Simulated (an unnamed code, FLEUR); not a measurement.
An unnamed-code input for a self-consistent single point of GaSn3 (Fm-3m, 4 atoms in the cell) (DFT, LDA (PW92), plane waves, PAW files made with PBE):

Unnamed-code input:
```yaml
# GaSn3
crystal:
  lattice:
    - [0.000000, 3.705955, 3.705955]
    - [3.705955, 0.000000, 3.705955]
    - [3.705955, 3.705955, 0.000000]
  atoms:
    - { symbol: Ga, position: [0.000000, 0.000000, 0.000000] }
    - { symbol: Sn, position: [0.250000, 0.250000, 0.250000] }
    - { symbol: Sn, position: [0.750000, 0.750000, 0.750000] }
    - { symbol: Sn, position: [0.500000, 0.500000, 0.500000] }
basis:
  ecutwfc: 420.0
kpoints:
  mp_grid: { grid: [9, 9, 9] }
hamiltonian:
  xc: lda
  pseudopotentials: { paw: { folder: ./paw }, kind: paw }
scf:
  occupations: { method: fermi_dirac, width: 0.136 }
output:
  forces: true
  eigenvalues: true
  stress: true
```

Q: Write the same calculation as an input for FLEUR.

A: This is the input that was run; spellings and numerical settings could be chosen otherwise.

Input of the input generator:

```
GaSn3 FLAPW
&input film=f /
0.0000000000 3.7059550000 3.7059550000
3.7059550000 0.0000000000 3.7059550000
3.7059550000 3.7059550000 0.0000000000
1.8897261246
1.0 1.0 1.0

4
31 0.0000000000 0.0000000000 0.0000000000
50 0.2500000000 0.2500000000 0.2500000000
50 0.7500000000 0.7500000000 0.7500000000
50 0.5000000000 0.5000000000 0.5000000000

&comp jspins=1 /
&exco xctyp='vwn' /
&kpt div1=9 div2=9 div3=9 /
&end /
```

```xml
<?xml version="1.0" encoding="UTF-8" standalone="no"?>
<fleurInput fleurInputVersion="0.39">
   <comment>
      GaSn3 FLAPW                                                                                         
   </comment>
   <calculationSetup>
      <cutoffs Kmax="3.8" Gmax="13.3" GmaxXC="13.3" numbands="0"/>
      <scfLoop itmax="60" minDistance="0.00001" maxIterBroyd="15" imix="Anderson" alpha="0.05" precondParam="0.0" spinf="2.0"/>
      <coreElectrons ctail="T" frcor="F" kcrel="0" coretail_lmax="0"/>
      <xcFunctional name="vwn" relativisticCorrections="F"/>
      <magnetism jspins="1"/>
      <soc l_soc="F" theta="0.0" phi="0.0" spav="F"/>
      <expertModes spex="0" secvar="F"/>
      <geometryOptimization l_f="T" forcealpha="1.0" forcemix="BFGS" epsdisp="0.00001" epsforce="0.00001"/>
      <ldaU l_linMix="F" mixParam="0.05" spinf="1.0"/>
   </calculationSetup>
   <cell>
      <bzIntegration valenceElectrons="55.0" mode="hist" fermiSmearingEnergy="0.00499791">
         <kPointListSelection listName="default-1"/>
         <!-- k-points included here -->
         <xi:include xmlns:xi="http://www.w3.org/2001/XInclude" href="kpts.xml"> </xi:include>
      </bzIntegration>
      <!-- symmetry operations included here -->
      <xi:include xmlns:xi="http://www.w3.org/2001/XInclude" href="sym.xml"> </xi:include>
      <bulkLattice scale="1.0">
         <bravaisMatrix>
            <row-1>    0.0000000000000000     7.0032399800919922     7.0032399800919922</row-1>
            <row-2>    7.0032399800919922     0.0000000000000000     7.0032399800919922</row-2>
            <row-3>    7.0032399800919922     7.0032399800919922     0.0000000000000000</row-3>
         </bravaisMatrix>
      </bulkLattice>
   </cell>
   <atomSpecies>
      <species name="Gallium (Ga)" element="Ga" atomicNumber="31">
         <mtSphere radius="2.68" gridPoints="925" logIncrement="0.014"/>
         <atomicCutoffs lmax="10" lnonsphr="8"/>
         <electronConfig flipSpins="F">
            <coreConfig>(1s1/2) (2s1/2) (2p1/2) (2p3/2) (3s1/2) (3p1/2) (3p3/2)</coreConfig>
            <valenceConfig>(4s1/2) (3d3/2) (3d5/2) (4p1/2) (4p3/2)</valenceConfig>
            <stateOccupation state="(4p1/2)" spinUp="0.1666666666667" spinDown="0.1666666666667"/>
            <stateOccupation state="(4p3/2)" spinUp="0.3333333333333" spinDown="0.3333333333333"/>
         </electronConfig>
         <energyParameters s="4" p="4" d="3" f="4"/>
         <lo type="HELO" l="2" n="4" eDeriv="0"/>
      </species>
      <species name="Tin (Sn)" element="Sn" atomicNumber="50">
         <mtSphere radius="2.68" gridPoints="925" logIncrement="0.014"/>
         <atomicCutoffs lmax="10" lnonsphr="8"/>
         <electronConfig flipSpins="F">
            <coreConfig>(1s1/2) (2s1/2) (2p1/2) (2p3/2) (3s1/2) (3p1/2) (3p3/2) (4s1/2) (3d3/2) (3d5/2) (4p1/2) (4p3/2)</coreConfig>
            <valenceConfig>(5s1/2) (4d3/2) (4d5/2) (5p1/2) (5p3/2)</valenceConfig>
            <stateOccupation state="(5p1/2)" spinUp="0.3333333333333" spinDown="0.3333333333333"/>
            <stateOccupation state="(5p3/2)" spinUp="0.6666666666667" spinDown="0.6666666666667"/>
         </electronConfig>
         <energyParameters s="5" p="5" d="5" f="4"/>
         <lo type="SCLO" l="2" n="4" eDeriv="0"/>
      </species>
   </atomSpecies>
   <atomGroups>
      <atomGroup species="Gallium (Ga)">
         <relPos label="                   1">.0000000000 .0000000000 .0000000000</relPos>
         <force calculate="T" relaxXYZ="TTT"/>
      </atomGroup>
      <atomGroup species="Tin (Sn)">
         <relPos label="                   2">1.000/4.000 1.000/4.000 1.000/4.000</relPos>
         <relPos label="                   3">-1.000/4.000 -1.000/4.000 -1.000/4.000</relPos>
         <force calculate="T" relaxXYZ="TTT"/>
      </atomGroup>
      <atomGroup species="Tin (Sn)">
         <relPos label="                   4">1.000/2.000 1.000/2.000 1.000/2.000</relPos>
         <force calculate="T" relaxXYZ="TTT"/>
      </atomGroup>
   </atomGroups>
   <output dos="F" band="F" slice="F">
      <checks vchk="F" cdinf="F"/>
      <bandDOS minEnergy="-.5*Htr" maxEnergy="0.5*Htr" sigma="0.015" storeEVData="T"/>
      <vacuumDOS vacdos="F" integ="F" star="F" nstars="0" locx1="0.0" locy1="0.0" locx2="0.0" locy2="0.0" nstm="0" tworkf="0.0"/>
      <unfoldingBand unfoldBand="F" supercellX="1" supercellY="1" supercellZ="1"/>
      <plotting iplot="0" polar="F">
         <plot TwoD="T" vec1="  1.0  0.0  0.0" vec2="  0.0  1.0  0.0" vec3="  0.0  0.0  1.0" zero="  0.0  0.0  0.0" file="plot"/>
      </plotting>
      <chargeDensitySlicing numkpt="0" minEigenval="0.0" maxEigenval="0.0" nnne="0" pallst="F"/>
      <specialOutput eonly="F"/>
      <magneticCircularDichroism mcd="F" energyLo="-10.0" energyUp="0.0"/>
   </output>
  <!-- We include the file relax.xml here to enable relaxations (see documentation) -->
  <xi:include xmlns:xi="http://www.w3.org/2001/XInclude" href="relax.xml"> <xi:fallback/> </xi:include>
</fleurInput>
```

Basis, cutoffs, solver keys and any potentials are the target program's own. This input uses DFT, LDA (Vosko-Wilk-Nusair), all-electron FLAPW (FLEUR), scalar-relativistic valence. LDA parametrisations can differ slightly between programs.

The starting cell comes from a database of computed structures (which also holds hypothetical and non-ambient phases and stackings), without a prior relaxation at this level.
